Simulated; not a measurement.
Consider the following.

```
CELL_PARAMETERS angstrom
      0.00731     2.52188     2.52188
      2.52188     0.00731     2.52188
      2.52919     2.52919     0.00000
ATOMIC_POSITIONS crystal
  Hf 0.00000 0.00000 0.00000
  O  0.24952 0.24952 0.25048
  O  0.75048 0.75048 0.74952
```

No spin polarisation.

The values are results of PBEsol, no spin-orbit coupling, not measurements. Γ-centred 11×11×11 mesh, Fermi–Dirac width 0.05 eV.

Task: What is the computed stress (xx, yy, zz, yz, xz, xy; compression positive)?

Result: (0.01, 0.01, 0.01, 0.00, 0.00, -0.40) GPa.

Task: Estimate the gap character.

Result: Direct at X.

With Hf present, leaving out spin-orbit coupling can change the band edges. The cells carry an imposed strain or load. No phonon test of stability was made. The cell was made from HfO$_{2}$ in the fluorite structure (space group Fm-3m, No. 225) by this change: tensor shear ε_xy = +0.29 %. This is not the structure that HfO2 has at room temperature and ambient pressure.
